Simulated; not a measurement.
**GaP, response to strain**

Start from GaP in the zinc blende structure (space group F-43m, No. 216; a = 5.506 Å).

Strains are applied to the cell and any free atomic positions relax.

Method: plane-wave PAW DFT at the PBE level (unnamed code 420 eV), no SOC.

Candidates:
(a) isotropic strain −1.50 %
(b) isotropic strain −1.00 %
(c) isotropic strain −2.00 %
(d) isotropic strain +0.50 %

For the base:

* **Band gap**: 1.58 eV

Task: Order them by band gap, lowest first.

Result: (d) isotropic strain +0.50 % (1.46 eV), (c) isotropic strain −2.00 % (1.54 eV), (a) isotropic strain −1.50 % (1.57 eV), (b) isotropic strain −1.00 % (1.59 eV)

No phonon test of stability was made.
